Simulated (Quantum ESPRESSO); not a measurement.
## Quick settings and what they miss: Te (Pmc2_1, 4 atoms in the cell)

Self-consistent single point.

```yaml
crystal:
  lattice:
    - [3.13327, 0.00000, 0.00000]
    - [0.00000, 4.74670, 0.00000]
    - [0.00000, 0.00000, 8.99280]
  atoms:
    - { symbol: Te, position: [0.50000, 0.54527, 0.76081] }
    - { symbol: Te, position: [0.50000, 0.45473, 0.26081] }
    - { symbol: Te, position: [0.50000, 0.98747, 0.00919] }
    - { symbol: Te, position: [0.50000, 0.01253, 0.50919] }
```

Computed with LDA (PZ), GBRV 1.5 ultrasoft (LDA) pseudopotentials (plane waves; Quantum ESPRESSO).

Base settings: ecutwfc = 40 Ry; ecutrho = 200 Ry; occupations = smearing; smearing = methfessel-paxton; degauss = 0.0073499 Ry; potentials = {Te: te_lda_v1.uspp.F.UPF}; K_POINTS = automatic 9 6 3 0 0 0; conv_thr = 1e-08 Ry; mixing_beta = 0.7.

Tight run (finer mesh or higher cutoff; not a proven limit): ecutwfc: 40 Ry → 56 Ry; ecutrho: 200 Ry → 280 Ry; conv_thr: 1e-08 Ry → 7.3e-11 Ry; K_POINTS: automatic 9 6 3 0 0 0 → automatic 13 9 5 0 0 0. It gave Fermi level (on the code's own zero) 5.89 eV; pressure -3.61 GPa; largest force (vector length) 0.033 eV/Å.

Quick runs, as changes from the base:
- A: the base itself
- B: ecutrho: 200 Ry → 320 Ry; conv_thr: 1e-08 Ry → 7.3e-05 Ry; pseudopotentials: {Te: te_lda_v1.uspp.F.UPF} → {Te: Te_pbe_v1.uspp.F.UPF}; K_POINTS: automatic 9 6 3 0 0 0 → automatic 2 2 2 1 1 1; input_dft: default → pbesol [PBEsol]
- C: ecutwfc: 40 Ry → 28 Ry; ecutrho: 200 Ry → 140 Ry; smearing: methfessel-paxton → gaussian; degauss: 0.0073499 Ry → 0.036749 Ry; K_POINTS: automatic 9 6 3 0 0 0 → automatic 8 8 8 0 0 0
- D: ecutwfc: 40 Ry → 20 Ry; ecutrho: 200 Ry → 100 Ry; smearing: methfessel-paxton → marzari-vanderbilt; degauss: 0.0073499 Ry → 0.0099958 Ry; K_POINTS: automatic 9 6 3 0 0 0 → automatic 2 2 2 0 0 0
- E: smearing: methfessel-paxton → fermi-dirac; degauss: 0.0073499 Ry → 0.0147 Ry; K_POINTS: automatic 9 6 3 0 0 0 → automatic 4 4 4 1 1 1
- F: ecutwfc: 40 Ry → 28 Ry; ecutrho: 200 Ry → 140 Ry; smearing: methfessel-paxton → marzari-vanderbilt; degauss: 0.0073499 Ry → 0.0147 Ry; conv_thr: 1e-08 Ry → 7.3e-06 Ry; K_POINTS: automatic 9 6 3 0 0 0 → automatic 4 4 4 0 0 0

Energies are extrapolated to zero smearing width, which holds to low order in the width alone (under cold and Methfessel-Paxton smearing the free energy itself is taken).

Dashes: energy of B, another energy zero.

† marks runs with another functional, U, potentials or spin treatment: their distance from the tight run is not a convergence error alone.

The count of work is k-points × plane waves × bands × iterations; it is no time. 

The starting cell comes from a database of computed structures (which also holds hypothetical and non-ambient phases and stackings), without a prior relaxation at this level. Its lattice was rescaled by a random factor within 2.5 % of one. In the base run, with a pressure of about -4 GPa the cell is away from its equilibrium volume at this level.

| run | energy less tight (meV/atom) | pressure less tight (GPa) | largest miss in a force vector (eV/Å) | count of work / tight |
|---|---|---|---|---|
| A | -7.3 | 0.04 | 0.058 | 0.15 |
| B† | – | 2.28 | 0.538 | 0.0026 |
| C | -8.5 | 0.27 | 0.079 | 0.28 |
| D | -359.1 | -0.80 | 0.020 | 0.011 |
| E | 103.5 | 0.45 | 0.026 | 0.036 |
| F | -14.1 | 0.03 | 0.049 | 0.051 |

Among the runs at the tight run's level, the energy misses run from 7.3 to 359.1 meV/atom.
